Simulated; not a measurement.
Response to strain in InAgTe2

Base system: InAgTe2 in the chalcopyrite structure (space group I-42d, No. 122; a = 6.354 Å, c = 12.637 Å). Axes: x, y, z lie along a, b, c of the conventional cell.

Strains are applied to the cell and any free atomic positions relax.

Method: plane-wave PAW DFT at the LDA level (unnamed code 420 eV), no spin-orbit coupling.

Candidates:
(a) uniaxial strain ε_xx = +1.50 %
(b) uniaxial strain ε_xx = +0.75 %
(c) uniaxial strain ε_xx = +2.25 %

Notes on the quantities. energy relative to the base: free energy F.

Order them by energy relative to the base, highest first.

(c) uniaxial strain ε_xx = +2.25 % (+3.1 meV/atom), (a) uniaxial strain ε_xx = +1.50 % (+1.4 meV/atom), (b) uniaxial strain ε_xx = +0.75 % (+0.4 meV/atom)

Whether these cells are dynamically stable was not tested. The final runs are not spin-polarised.
